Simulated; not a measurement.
A self-consistent single point of Au3S (P6_3/mmc, 8 atoms in the cell) with the unnamed code.

Level of theory: LDA (PW92) with spin-orbit coupling, PAW files made with PBE (plane waves; the unnamed code).

```
CELL_PARAMETERS angstrom
      5.75784     0.00000     0.00000
     -2.87892     4.98643     0.00000
      0.00000     0.00000     4.71797
ATOMIC_POSITIONS crystal
  S  0.66667 0.33333 0.25000
  S  0.33333 0.66667 0.75000
  Au 0.33253 0.16626 0.75000
  Au 0.66747 0.83374 0.25000
  Au 0.16626 0.33253 0.25000
  Au 0.83374 0.66747 0.75000
  Au 0.83374 0.16626 0.75000
  Au 0.16626 0.83374 0.25000
```

Reference input (self-consistent single point, DFT, LDA (PW92), plane waves, PAW files made with PBE): basis.ecutwfc = 30.9 Ry; kpoints.mp_grid.grid = 5 5 5; hamiltonian.xc = lda; hamiltonian.pseudopotentials = {kind: paw} (the program's default PAW files); scf.occupations.method = gaussian; scf.occupations.width = 0.01 Ry. This run's input differs from it in these lines:

Unnamed-code input:
```diff
@@ -20,3 +20,6 @@
   xc: lda
-  pseudopotentials: { paw: { folder: ./paw }, kind: paw }
+  pseudopotentials: { paw: { folder: ./paw }, kind: paw_fr }
+magnetization:
+  noncollinear: true
+  spin_orbit: true
 scf:
```

Output, abridged:

```
SCF iter   1: F=—  HF=-79153.888625 eV  |F-HF|=—  |Δ(HF+E_count)|=         —  Δρ=7.40e-2  dr2=1.01e1  dr2_m=0.00e0 (ungated)  ethr=3.10e-3  |M|=0.00e0 ∫|m|=0.00e0 μB  |m|>n=0.0e0 m-floor=0.0e0 τ_xc=0.0e0  β_m=0.30  ⟨swp⟩=6.0  Hψ=5205  notcnv=0  defer=102
all-band conjugate gradients solve this SCF's bands
preconditioner: auto → Resta (q_TF=auto, 2.696 Å⁻¹)
   [... lines left out ...]
SCF iter   7: F=—  HF=-79151.194307 eV  |F-HF|=—  |Δ(HF+E_count)|=   1.62e-4  Δρ=1.44e-5  dr2=2.60e-7  dr2_m=0.00e0 (ungated)  ethr=9.21e-9  |M|=0.00e0 ∫|m|=0.00e0 μB  |m|>n=0.0e0 m-floor=0.0e0 τ_xc=0.0e0  β_m=0.98  ⟨swp⟩=2.0  Hψ=1552  notcnv=0  defer=266
SCF iter   8: F=-79151.194307 eV  HF=-79151.194307 eV  |F-HF|=6.72e-9  |Δ(HF+E_count)|=   4.00e-8  Δρ=2.68e-6  dr2=1.21e-8  dr2_m=0.00e0 (ungated)  ethr=7.94e-11  |M|=0.00e0 ∫|m|=0.00e0 μB  |m|>n=0.0e0 m-floor=0.0e0 τ_xc=0.0e0  ⟨swp⟩=11.0  Hψ=5583  notcnv=0
SCF 1 converged in 8 iterations: F = -79151.194307 eV  dr2 = 1.21e-8
Magnetization: |M| = 0.0000 μB,  M = (+0.0000, +0.0000, +0.0000) μB
Absolute magnetization: 0.0000 μB (∫|m|)
  site 0: m = (+0.0000, +0.0000, +0.0000) μB, |m| = 0.0000 μB  (R = 1.19 Å)
  site 1: m = (+0.0000, +0.0000, +0.0000) μB, |m| = 0.0000 μB  (R = 1.19 Å)
  site 2: m = (+0.0000, +0.0000, +0.0000) μB, |m| = 0.0000 μB  (R = 1.18 Å)
  site 3: m = (+0.0000, +0.0000, +0.0000) μB, |m| = 0.0000 μB  (R = 1.18 Å)
  site 4: m = (+0.0000, +0.0000, +0.0000) μB, |m| = 0.0000 μB  (R = 1.18 Å)
  site 5: m = (+0.0000, +0.0000, +0.0000) μB, |m| = 0.0000 μB  (R = 1.18 Å)
  site 6: m = (+0.0000, +0.0000, +0.0000) μB, |m| = 0.0000 μB  (R = 1.18 Å)
  site 7: m = (+0.0000, +0.0000, +0.0000) μB, |m| = 0.0000 μB  (R = 1.18 Å)
Free energy (F): -79151.194307 eV
   [... lines left out ...]
Fermi energy:    17.209303 eV
   [... lines left out ...]
  atom   8  Au    -0.01925906     0.01111923     0.00000000
--- Stress (GPa, compression-positive) ---
       -4.722961       0.000000       0.000000
        0.000000      -4.722961       0.000000
        0.000000       0.000000      -4.262454
  P = ⅓ Tr σ = -4.5695 GPa (-45.695 kbar)
  The stress holds the Pulay correction. Without it, at fixed plane waves, as pw.x and ABINIT print it: P = -4.8143 GPa
```

The run converged in 8 iterations. Against the reference run the pressure goes from -3.65 to -4.57 GPa and the largest force goes from 0.015 to 0.022 eV/Å in size, while the forces on the gold atoms reverse their direction.

The starting cell comes from a database of computed structures (which also holds hypothetical and non-ambient phases and stackings), without a prior relaxation at this level. Its lattice was rescaled by a random factor within 2.5 % of one. With a pressure of about -5 GPa the cell is away from its equilibrium volume at this level. The unnamed code's pressure includes its estimate of the finite-basis (Pulay) stress. The run gives no clean gap (levels at the Fermi energy touch, overlap or are partly filled at this smearing), which alone does not show that the compound is a metal.

Cost on one core of a shared machine: roughly 40 s.
